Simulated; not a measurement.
Start from CuAu (space group P4/mmm, No. 123; a = 2.869 Å, c = 3.645 Å; relaxed with 0.1 eV smearing). Axes: x, y, z lie along a, b, c of the conventional cell.

(Cell as relaxed with PBE.)

Levels (PAW): PBE (420 eV, scalar-relativistic without spin-orbit coupling); r2SCAN (500 eV, no SOC).

Each level relaxes its own structure.

```json
[
 {"base": "volume per atom", "PBE": "15.01 Å³", "r2SCAN": "14.53 Å³"},
 {"base": "lattice parameter a", "PBE": "286.9 pm", "r2SCAN": "285.3 pm"},
 {"base": "band gap", "PBE": "zero", "r2SCAN": "zero"}
]
```

Perturbation: biaxial strain −0.44 %, plane normal [001], relaxed out of plane (Cartesian); in-plane vectors clamped, the third vector and the atoms free.

| quantity | PBE | r2SCAN |
|---|---|---|
| pressure (mean of the normal stresses, compression positive) | 0.2 GPa | (withheld) |
| shortest interatomic distance | 273.0 pm | (withheld) |
| band gap | zero | (withheld) |
| out-of-plane strain | +0.77 % | (withheld) |

Question: Given the PBE results, estimate those of r2SCAN.

Answer: 
- pressure (mean of the normal stresses, compression positive), r2SCAN: 0.2 GPa
- shortest interatomic distance, r2SCAN: 269.7 pm
- band gap, r2SCAN: zero
- out-of-plane strain, r2SCAN: +0.79 %

PBE's shortest interatomic distance lies 3.36 pm above r2SCAN's (1.2 %); the two agree on the pressure and band gap. Neither level is exact; r2SCAN is the comparison here, not a measurement.

No phonon test of stability was made. All final runs are without spin polarisation.
